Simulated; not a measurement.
**By hand: formation energy of PtC (rock salt, Fm-3m) from the elements**

Consider the formation energy of PtC (rock salt, Fm-3m) from the elements. Reaction: C (graphite) + Pt (fcc) → PtC (rock salt). The sign is products less reactants. The value is per atom of the solid.

PtC (rock salt, Fm-3m), 2 atoms in the cell; this is a structure built by hand that this text hasn't matched to a measured one. Conventional cell: a = b = c = 4.4285 Å, α = β = γ = 90.00°.

The program with PAW potentials; structures come from PBE+D3(BJ) relaxations, nuclei static, no net charge. The program runs with its default PAW set. Other levels take these structures. The lattices are those relaxed with PBE+D3(BJ), so at other levels the solids can be strained, which adds to the spread. A dispersion term (D3(BJ), or D4 for r2SCAN) was computed beside these levels and is taken off wherever the name lacks it. Spin-orbit coupling is left out.

Total energies of the cells in eV, at zero smearing width. They compare only within one column; the weights balance every element.

| cell | atoms | weight | PBE | RPBE |
|---|---|---|---|---|
| PtC (rock salt) | 2 | +4 | -12771.02113 | -12786.05073 |
| C (graphite) | 4 | −1 | -1003.71719 | -1008.87576 |
| Pt (fcc) | 1 | −4 | -12523.00498 | -12536.76142 |

PBE: 4 × (-12771.02113) − (-1003.71719) − 4 × (-12523.00498) = 11.653 eV; dividing by 8 atoms gives 1.46 eV/atom.

RPBE: 4 × (-12786.05073) − (-1008.87576) − 4 × (-12536.76142) = 11.719 eV; dividing by 8 atoms gives 1.46 eV/atom.

What follows from the PBE value: A formula unit of PtC has 2 atoms, so it forms with 1.4566 × 2 = 2.913 eV, or 281.1 kJ/mol at 96.485 kJ/mol per eV.
